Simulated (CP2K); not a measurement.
CP2K run on CrN₂ (P1, 6 atoms in the cell): self-consistent single point.

Computed with CP2K 2026.2 with revPBE-D3(0), GPW, DZVP-MOLOPT-SR-GTH basis, GTH-PBE potentials (GTH_POTENTIALS).

```
CELL_PARAMETERS angstrom
      5.64134     0.00000     0.00000
      2.82067     4.88554     0.00000
      2.82067     1.62851     4.60614
ATOMIC_POSITIONS crystal
  Cr 0.73144 0.76077 0.75927
  Cr 0.48937 0.49454 0.50243
  N  0.63901 0.63488 0.08916
  N  0.62555 0.14084 0.62232
  N  0.61662 0.59808 0.63870
  N  0.14800 0.62089 0.63812
```

Reference input (self-consistent single point, DFT LDA (Pade form), GPW, DZVP-MOLOPT-SR-GTH basis, GTH-PADE potentials (GTH_POTENTIALS)): CUTOFF = 600 Ry; REL_CUTOFF = 60 Ry; SMEAR/METHOD = FERMI_DIRAC; ELECTRONIC_TEMPERATURE = 1160.45 K; KPOINTS/SCHEME = MONKHORST-PACK 5 5 5; XC_FUNCTIONAL = PADE; Cr/BASIS_SET = DZVP-MOLOPT-SR-GTH; Cr/POTENTIAL = GTH-PADE-q14; N/BASIS_SET = DZVP-MOLOPT-SR-GTH; N/POTENTIAL = GTH-PADE-q5; METHOD = GPW; EPS_DEFAULT = 1e-11. This run's input differs from it in these lines:

```diff
@@ -42,4 +42,16 @@
     &XC
-      &XC_FUNCTIONAL PADE
+      &XC_FUNCTIONAL
+        &PBE
+          PARAMETRIZATION REVPBE
+        &END PBE
       &END XC_FUNCTIONAL
+      &VDW_POTENTIAL
+        DISPERSION_FUNCTIONAL PAIR_POTENTIAL
+        &PAIR_POTENTIAL
+          TYPE DFTD3
+          PARAMETER_FILE_NAME dftd3.dat
+          REFERENCE_FUNCTIONAL revPBE
+          R_CUTOFF 15
+        &END PAIR_POTENTIAL
+      &END VDW_POTENTIAL
     &END XC
@@ -78,3 +90,3 @@
       BASIS_SET DZVP-MOLOPT-SR-GTH
-      POTENTIAL GTH-PADE-q14
+      POTENTIAL GTH-PBE-q14
     &END KIND
@@ -82,3 +94,3 @@
       BASIS_SET DZVP-MOLOPT-SR-GTH
-      POTENTIAL GTH-PADE-q5
+      POTENTIAL GTH-PBE-q5
     &END KIND
```

The program printed (abridged):

```
 SCF WAVEFUNCTION OPTIMIZATION

  Step     Update method      Time    Convergence         Total energy    Change
     1 NoMix/Diag. 0.30E+00      -     0.81001331      -213.7086255004 -2.14E+02
     2 Broy./Diag. 0.30E+00      -     1.37006685      -219.3629758017 -5.65E+00
     3 Broy./Diag. 0.30E+00      -     1.10124612      -195.4768878322  2.39E+01
     4 Broy./Diag. 0.30E+00      -     0.30223747      -217.7309035632 -2.23E+01
     5 Broy./Diag. 0.30E+00      -     0.08120979      -214.2100767303  3.52E+00
     6 Broy./Diag. 0.30E+00      -     0.04621534      -213.4298542199  7.80E-01
   [... 8 lines left out ...]
    15 Broy./Diag. 0.30E+00      -     0.00004020      -213.5651273470 -2.34E-03
    16 Broy./Diag. 0.30E+00      -     0.00002173      -213.5656319561 -5.05E-04
    17 Broy./Diag. 0.30E+00      -     0.00000677      -213.5653114182  3.21E-04
    18 Broy./Diag. 0.30E+00      -     0.00000029      -213.5653925097 -8.11E-05
  *** SCF run converged in    18 steps ***

  Overlap energy of the core charge distribution:               0.00000002104655
  Self energy of the core charge distribution:               -398.27047096806331
  Core Hamiltonian energy:                                    109.03895872593189
  Hartree energy:                                             105.69698453766080
  Exchange-correlation energy:                                -29.99028374534205
  Dispersion energy:                                           -0.04008560382863
  Electronic entropic energy:                                  -0.00049547794931
  Fermi energy:                                                 0.02571632357527

  Total energy:                                              -213.56539250974677
   [... lines left out ...]

 STRESS| Analytical stress tensor [bar]
 STRESS|                        x                   y                   z
 STRESS|      x       -3.69752939843E+03  -2.43177452656E+04  -1.59110303167E+04
 STRESS|      y       -2.43177452656E+04   5.58661464674E+04  -2.07821483405E+04
 STRESS|      z       -1.59110303167E+04  -2.07821483405E+04   9.27880381343E+04
 STRESS| 1/3 Trace                                             4.83188850678E+04
```

The run converged in 18 iterations. Against the reference run the pressure goes from -0.05 to 4.83 GPa, the largest force goes from 5.387 to 5.548 eV/Å and the gap on the mesh goes from 0.505 to 0.542 eV.

The starting cell comes from a database of computed structures (which also holds hypothetical and non-ambient phases and stackings), without a prior relaxation at this level. Its atoms were displaced at random from the sites of space group no. 227. Values carry the incompleteness of an atom-centred basis. The potentials were made for another functional than the one used. With a pressure of about 5 GPa the cell is away from its equilibrium volume at this level. Forces in this geometry exceed 1 eV/Å.

Cost on one core of a shared machine: roughly 60 s.
